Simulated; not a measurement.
Start of a relaxation of rock-salt HfN (1 1 1) on wurtzite ZnO (1 0 0) (film strained to the substrate, started from cuts of the bulks and a machine-learned relaxation; slabs Zn10O10 and Hf8N8, which can lie off the formulas), prepared with a machine-learned potential:

```xyz
36
Lattice="5.2938 0.0000 -0.0880 0.0000 3.2795 0.0805 -1.7701 0.6608 26.2351" Properties=species:S:1:pos:R:3 pbc="T T T"
Zn     2.3445     2.1809     2.1118
Zn    -0.4293     0.5193     1.0629
O      4.3326     2.1206     2.1387
O      1.6928     0.5637     1.1171
Zn     2.4282     0.3664     4.9337
Zn    -0.2384     2.0173     4.0715
O      4.4298     0.3556     4.9051
O      1.7670     2.0323     4.0167
Zn     2.4713     1.8959     7.8368
Zn    -0.1871     0.2778     6.8683
O      4.4740     1.8947     7.7772
O      1.8211     0.2805     6.8485
Zn     2.5186     0.1783    10.6593
Zn    -0.1424     1.8461     9.7302
O      4.5174     0.1824    10.5739
O      1.8635     1.8413     9.7640
Zn     2.4847     1.7528    13.7027
Zn    -0.0338     0.1486    12.4706
O     -0.6512     1.7624    13.5109
O      1.9623     0.1396    12.6334
Hf    -0.4350     1.7254    15.5268
Hf     2.2931     3.3172    17.1375
Hf     3.1809     1.6039    19.8488
Hf     0.5062     3.2471    19.7654
Hf     1.4837     1.5317    22.5005
Hf    -1.1274     3.1697    22.5822
Hf    -0.1495     1.4414    25.2131
Hf     2.4813     3.0961    25.0301
N      0.3673     3.3467    16.3626
N      2.8141     1.7095    15.7635
N      3.9021     3.2731    18.7151
N      1.4670     1.6392    18.5652
N      2.2893     3.2089    21.2097
N     -0.2709     1.5707    21.1557
N      0.6326     3.1285    23.8741
N      3.3540     1.4907    23.7464
```

Level of theory: PBE (plane waves to 420 eV, PAW). No spin–orbit coupling; the runs are not spin-polarised. Its k-point mesh 6×9×1, Fermi–Dirac width 0.05 eV.

Held fixed: cell quantities a, b, gamma; free forces relaxed under 0.04 eV/Å.

### Question
What does it relax into, and how much energy is released?

### Answer
The energy falls by 0.342 eV, and the end has space group P1.

```xyz
36
Lattice="5.2932 0.0009 -0.1203 0.0004 3.2789 0.1004 -1.9292 0.8187 26.2899" Properties=species:S:1:pos:R:3 pbc="T T T"
Zn     2.2531     2.2077     2.1617
Zn    -0.6426     0.6023     1.1043
O      4.2525     2.2080     2.1547
O      1.5924     0.5980     1.1441
Zn     2.3384     0.4771     4.9592
Zn    -0.3325     2.1459     4.1282
O      4.3411     0.4781     4.9158
O      1.6729     2.1460     4.0570
Zn     2.4110     2.0261     7.8629
Zn    -0.2592     0.4165     6.8978
O      4.4150     2.0274     7.7923
O      1.7490     0.4155     6.8784
Zn     2.5083     0.2968    10.6778
Zn    -0.1664     1.9674     9.7496
O      4.5039     0.2990    10.5588
O      1.8386     1.9644     9.8132
Zn     2.4753     1.8430    13.7177
Zn    -0.0352     0.2414    12.4616
O     -0.6505     1.8505    13.5076
O      1.9507     0.2339    12.6766
Hf    -0.4988     1.7869    15.5268
Hf     2.1991     3.3766    17.1412
Hf     3.0907     1.6531    19.7935
Hf     0.4068     3.2961    19.7782
Hf     1.3679     1.5699    22.5362
Hf    -1.2499     3.2091    22.6332
Hf    -0.3198     1.4814    25.3979
Hf     2.3508     3.1330    25.0203
N      0.2974     3.4031    16.3233
N      2.7816     1.7770    15.7934
N      3.8014     3.3270    18.7266
N      1.3443     1.6924    18.5605
N      2.1854     3.2512    21.2111
N     -0.3970     1.6123    21.1828
N      0.5291     3.1702    23.8638
N      3.2302     1.5311    23.7454
```
